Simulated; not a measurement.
Starting geometry of a relaxation of a model of amorphous Mo20Si10N20, as a machine-learned potential (CHGNet) left it. It is a model cell: composition and starting density were chosen by hand, and all elements were melted together. Formal charges leave 100 electrons over.

```xyz
50
Lattice="8.4144 0.0000 0.0000 0.0000 8.4144 0.0000 0.0000 0.0000 8.4144" Properties=species:S:1:pos:R:3 pbc="T T T"
Mo     0.1805     6.0403     6.5217
Mo     4.2919     6.3790     3.3692
Mo     1.6682     5.3655     1.7124
Mo     6.5830     2.0916     7.6131
Mo     7.6863     0.1754     5.8310
Mo     2.6685     7.2510     7.0362
Mo     6.4109     7.8577     2.4013
Mo     6.5897     4.7735     2.1432
Mo     3.7658     3.8855     3.2328
Mo     1.8789     2.4019     1.7591
Mo     3.8447     1.6514     6.8167
Mo     8.3639     7.1358     0.5926
Mo     6.1847     4.7486     4.9373
Mo     1.1136     1.5245     7.6208
Mo     5.2147     0.2055     4.7558
Mo     4.5173     5.4980     0.7380
Mo     4.6972     2.6210     0.9332
Mo     5.4891     6.7761     6.6615
Mo     2.4262     4.1453     7.6472
Mo     0.4321     0.0280     3.1571
Si     0.7835     2.8920     5.1419
Si     3.4566     5.3445     5.5466
Si     6.0030     2.5801     3.4128
Si     3.3063     8.1572     1.2416
Si     0.0112     3.5452     0.6580
Si     0.5818     5.7235     3.9388
Si     7.9112     1.1992     1.1398
Si     4.9122     3.9621     7.0252
Si     3.0029     1.1389     3.9991
Si     6.8215     5.0497     8.0025
N      8.3935     4.4299     4.9303
N      1.4566     5.8750     8.1228
N      2.3835     5.4577     3.7933
N      1.7177     7.5437     1.7450
N      8.0440     2.1231     6.1472
N      6.9377     0.9521     3.8202
N      3.0495     1.3091     0.3949
N      3.9529     8.4118     2.8665
N      6.0610     1.0505     1.0741
N      0.6966     7.9831     7.2205
N      3.0951     0.2169     5.5092
N      1.4007     1.8864     3.7917
N      5.7454     0.4866     6.7103
N      0.4006     7.2194     4.7912
N      5.9599     6.7181     4.4803
N      4.3990     2.2309     4.3444
N      4.2100     7.3364     8.3675
N      2.1372     2.7880     6.2141
N      7.9958     6.2824     2.5191
N      3.1298     3.9822     1.2414
```

All values below come from PBE, scalar-relativistic without spin-orbit coupling (plane waves to 420 eV, PAW). Sampling: one k-point at (1/4, 1/4, 1/4); Fermi-Dirac width 0.1 eV; no spin polarisation. One k-point is coarse where levels lie close to the Fermi energy, as here: forces can move by some tenths of an eV/Å on a denser mesh. The cell may change its volume and shape.

Cut-offs for bonds: Mo-Mo 3.04 Å, Mo-Si 2.74 Å, Mo-N 2.52 Å, Si-Si 2.60 Å, Si-N 2.06 Å, N-N 1.70 Å. Two cations that share two anions don't count as bonded, nor two that share one unless they lie closer than Mo-Mo 2.95 Å, Mo-Si 2.66 Å, Si-Si 2.38 Å.

Q: What does the relaxation do?

A: The energy falls by 100 meV/atom in 21 steps, and the largest force component goes from 1.50 to 0.015 eV/Å. The run converged. The volume changes by +2.5 %, to 610.4 Å³ (the energy change holds a step of up to some meV/atom where a fresh plane-wave basis is taken at the new cell). Stress components of up to 0.1 GPa stay. Mean coordination at one set of cut-offs (metal atoms count anions alone where O, N, F or Cl are present): Mo 3.55 to 3.40, Si 5.50 to 5.10, N 4.55 to 4.35.

Q: How do the atoms move (Å, apart from the cell's own change and a common shift)?

A: 
| atom | dx | dy | dz |
|---|---|---|---|
| Mo7 | -0.38 | 0.54 | -0.23 |
| N39 | 0.13 | 0.67 | -0.12 |
| Si23 | -0.08 | 0.25 | 0.64 |
| N49 | 0.29 | -0.57 | -0.02 |
| Mo6 | 0.45 | -0.23 | -0.37 |
| Mo13 | 0.41 | 0.07 | 0.46 |
| Mo8 | -0.26 | 0.39 | 0.30 |
| N45 | -0.04 | -0.12 | 0.54 |
| N32 | 0.51 | 0.14 | -0.18 |
| Si25 | 0.17 | 0.12 | -0.45 |
| Mo18 | 0.19 | 0.17 | 0.41 |
| Mo12 | -0.37 | -0.03 | 0.31 |
| Si22 | 0.16 | -0.43 | -0.11 |
| N33 | 0.04 | 0.07 | -0.44 |
| N40 | -0.35 | -0.12 | 0.17 |
| Mo20 | -0.32 | 0.12 | -0.04 |
| Mo14 | -0.16 | -0.29 | -0.08 |
| N31 | 0.31 | 0.06 | 0.10 |
| N36 | -0.22 | 0.24 | -0.04 |
| Mo4 | 0.04 | 0.07 | -0.31 |
| Mo17 | -0.22 | -0.11 | -0.17 |
| Mo3 | 0.00 | 0.05 | -0.29 |
| N48 | 0.01 | -0.24 | 0.15 |
| N34 | -0.26 | -0.01 | -0.10 |
| Si24 | -0.27 | -0.06 | -0.03 |
| Mo1 | 0.18 | 0.00 | 0.17 |
| Mo5 | -0.05 | -0.06 | -0.24 |
| Si27 | 0.00 | 0.24 | -0.05 |
| N46 | -0.11 | -0.11 | 0.19 |
| Si26 | 0.23 | 0.05 | 0.01 |
| N35 | 0.16 | -0.13 | -0.11 |
| Mo2 | 0.12 | -0.02 | 0.20 |
| N37 | -0.21 | -0.03 | 0.05 |
| Si21 | 0.20 | 0.00 | -0.01 |
| Si30 | 0.01 | 0.03 | 0.19 |
| Mo10 | -0.19 | 0.00 | -0.03 |
| N41 | 0.02 | -0.11 | -0.13 |
| N38 | -0.13 | -0.08 | -0.08 |
| Mo15 | -0.07 | -0.14 | -0.04 |
| Mo9 | -0.13 | -0.08 | -0.04 |
| N47 | -0.10 | -0.02 | 0.11 |
| Si29 | 0.00 | -0.03 | -0.13 |
| Mo11 | -0.01 | -0.06 | -0.11 |
| Si28 | 0.09 | -0.04 | 0.08 |
| N43 | 0.09 | 0.02 | -0.05 |
| Mo16 | -0.01 | -0.09 | 0.04 |
| N44 | 0.08 | 0.00 | -0.01 |
| Mo19 | 0.06 | -0.03 | -0.04 |
| N50 | -0.03 | 0.01 | -0.06 |
| N42 | 0.00 | -0.05 | -0.01 |
